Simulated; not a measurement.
A calculation on SnO₂ (Pa-3, No. 205, 12 atoms in the cell; start mp-697; a measured phase of this formula has another space group) returned lattice constant a 5.140 Å, formation enthalpy -1.628 eV/atom.

Problem. Which level of theory produced these numbers?
A) r²SCAN-D4
B) LDA
C) r²SCAN+rVV10
D) PBE-D3(BJ)

Solution. D, PBE-D3(BJ)

The others give: r²SCAN+rVV10 5.089 Å, -1.893 eV/atom; r²SCAN-D4 5.090 Å, -1.873 eV/atom; LDA 5.068 Å, -1.910 eV/atom.

Unless a cell is named, each level is at its own relaxed cell (LDA 10.85, PBE-D3(BJ) 11.32, r²SCAN-D4 10.99, r²SCAN+rVV10 10.98 Å³/atom).

Caveats: the relaxation could not lower the start's symmetry, so the cell can be a saddle point above a distorted one (r²SCAN+rVV10, r²SCAN-D4, LDA, PBE-D3(BJ)). The program's density-functional and Hartree–Fock values are scalar-relativistic unless marked +SOC, with PAW data made under PBE.

A start named mp-… is a Materials Project structure, which need not be a measured phase.
